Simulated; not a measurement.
B20 (FeSi-type) MnGe

Computed with HSE06 (PAW).

Numerical settings: plane-wave cutoff 460 eV, 6×6×6 k mesh, Fermi–Dirac smearing 0.05 eV, spin-polarised start, scalar-relativistic PAW data made under PBE.

Cell (relaxed at this level):

```xyz
8
Lattice="5.1230 0.0000 0.0000 0.0000 5.1230 0.0000 0.0000 0.0000 5.1230" Properties=species:S:1:pos:R:3 pbc="T T T"
Mn     4.3828     3.3017     1.8213
Mn     1.8213     4.3828     3.3017
Mn     0.7402     0.7402     0.7402
Mn     3.3017     1.8213     4.3828
Ge     0.7992     1.7623     3.3607
Ge     3.3607     0.7992     1.7623
Ge     4.3239     4.3239     4.3239
Ge     1.7623     3.3607     0.7992
```

| Item | Value |
|---|---|
| band gap | none |
| magnetic moment (largest site, within a sphere) | 4.05 μB |

Note: the magnetic order (ferromagnetic, all Mn moments parallel) was assumed, not searched for or taken from measurement; the relaxation could not lower the start's symmetry, so the cell can be a saddle point above a distorted one.

Moments are spin moments. HSE06 tends to overstate exchange splitting in metallic magnets such as this one, which makes both the moment and the cell too large.

Spin–orbit coupling is not included.

Static lattice: no zero-point or thermal effects.

Cost on a shared machine: about 90 core-minutes (a rough figure).

The program is a quantum-chemistry and plane-wave code.
